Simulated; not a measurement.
An input (PBE, without spin-orbit coupling, earlier PAW set):

Input:
```yaml
crystal:
  lattice:
    - [-1.2499658559, 1.2499658559, 1.2499658559]
    - [1.2499658559, -1.2499658559, 1.2499658559]
    - [1.2499658559, 1.2499658559, -1.2499658559]
  atoms:
    - { symbol: Be, position: [0, 0, 0] }
basis: { ecutwfc: 420, ecutrho_ratio: 4, xc_grid: 2, fft_grid_basis: typed }
kpoints: { mp_grid: { grid: [26, 26, 26] } }
hamiltonian:
  xc: pbe
  dispersion: none
  pseudopotentials: { paw: { folder: ./paw }, kind: paw }
scf: { occupations: { method: fermi_dirac, width: 0.05 }, convergence: { dr2_threshold: 0.0000000001 } }
output: { forces: true, stress: true }
checkpoint: { write: state.ck, write_every: 1000 }
```

Q: Which symmetry and how many k-points will the program report, and about how many plane waves at Γ?

A: Space group Im-3m (ITA 229) with 48 operations, k-points 511 of 17576, and 141 plane waves at Γ.

No phonon test of stability was made. The cell was made from Ba by this change: Ba → Be; the result is a model cell, its experimental status unchecked. This is not the structure that Be has at room temperature and ambient pressure.
